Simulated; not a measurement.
## Response to strain in MgTe

The parent structure is MgTe in the zinc blende structure (space group F-43m, No. 216; a = 6.5094 Å). Axes: x, y, z lie along the cube axes.

Strains are applied to the cell and any free atomic positions relax; under biaxial strain the out-of-plane vector relaxes too.

Method: PBE, PAW, cutoff 420 eV, no SOC.

Notes on the quantities. energy relative to the base: free energy F.

```json
[
 {"biaxial strain, plane normal [001], relaxed out of plane (%)": "0", "energy relative to the base (meV/atom)": "0.0"},
 {"biaxial strain, plane normal [001], relaxed out of plane (%)": "0.5", "energy relative to the base (meV/atom)": "?"},
 {"biaxial strain, plane normal [001], relaxed out of plane (%)": "1", "energy relative to the base (meV/atom)": "0.8"},
 {"biaxial strain, plane normal [001], relaxed out of plane (%)": "1.5", "energy relative to the base (meV/atom)": "1.7"},
 {"biaxial strain, plane normal [001], relaxed out of plane (%)": "2", "energy relative to the base (meV/atom)": "2.9"},
 {"biaxial strain, plane normal [001], relaxed out of plane (%)": "2.5", "energy relative to the base (meV/atom)": "4.5"},
 {"biaxial strain, plane normal [001], relaxed out of plane (%)": "3", "energy relative to the base (meV/atom)": "6.4"}
]
```

Question: Fit ΔE = Aε² + Bε³ (ε in %) to the rows shown and predict the withheld row.

Answer: Least squares on the printed values gives A = 0.780 and B = -0.024 meV/atom (largest residual 0.0 meV/atom); this predicts 0.2 meV/atom, and the run gives 0.2 meV/atom, in agreement.

No phonon test of stability was made.
